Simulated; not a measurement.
**The (111) surface of antifluorite Mg2Si in its 1x1 cell (cut with top plane Mg, bottom plane Mg), outermost plane spacing 0.92 Å in the ideal cut**

Computed with r2SCAN, at the PBE geometry (plane waves to 500 eV, PAW).

Model: 12-atom slab, Mg8Si4, 12.9 Å thick at the start, 7x7x1 mesh, Fermi-Dirac 0.025 eV, dipole correction, single point; on the structure that PBE left under its start's symmetry; no spin, no spin-orbit, no U.

```json
{
 "surface energy (mean of both faces)": "0.66 J/m²",
 "gap_of_the_slab_on_its_k_mesh": "0.80 eV",
 "highest_filled_level_below_the_top_vacuum_level": "3.36 eV",
 "cost": "roughly 60 core-seconds"
}
```
